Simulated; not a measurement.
GaP (F-43m) under uniaxial stress along [110] (compression positive): electron conductivity mass by r2SCAN with spin-orbit coupling, rigid bands (plane waves, PAW). The unloaded primitive cell (the load direction [110] refers to the conventional cubic axes, not to this cell's vectors):

```cif
data_GaP
_chemical_formula_sum 'Ga1 P1'
_space_group_name_H-M_alt 'P 1'
_space_group_IT_number 1
_cell_length_a 3.84557
_cell_length_b 3.84557
_cell_length_c 3.84557
_cell_angle_alpha 60.000
_cell_angle_beta 60.000
_cell_angle_gamma 60.000
loop_
_space_group_symop_operation_xyz
  'x, y, z'
loop_
_atom_site_label
_atom_site_type_symbol
_atom_site_fract_x
_atom_site_fract_y
_atom_site_fract_z
_atom_site_occupancy
Ga1 Ga 0.00000 0.00000 0.00000 1
P1 P 0.25000 0.25000 0.25000 1
```

| uniaxial stress along [110] (compression positive) (GPa) | volume per atom (Å³) | electron conductivity mass (mₑ) |
|---|---|---|
| -9.8 | 20.98 | 0.378 |
| -7 | 20.70 | 0.370 |
| -4.2 | 20.45 | 0.364 |
| 0 | 20.11 | 0.338 |
| 1.4 | 20.00 | 0.337 |
| 4.2 | 19.79 | ? |

### Question
Fit a straight line to ln(electron conductivity mass) against the load over the rows given, and predict the row at 4.2 GPa.

### Answer
The means are x̄ = -3.920 GPa and ȳ = -1.0300; Σ(x − x̄)(y − ȳ) = -0.9728 and Σ(x − x̄)² = 87.81, so the slope is -1.11 % per GPa, and the rows given lie within 1.6 % of the line. At 4.2 GPa the line gives 0.326 mₑ; the calculation gives 0.333 mₑ, 2.0 % from it.

Masses are for dilute carriers at 300 K, harmonic means over directions unless an axis is named. Stresses and pressures are the targets of the relaxation. The structure type is held at every load. Geometry: cell and atoms relaxed with PBEsol.
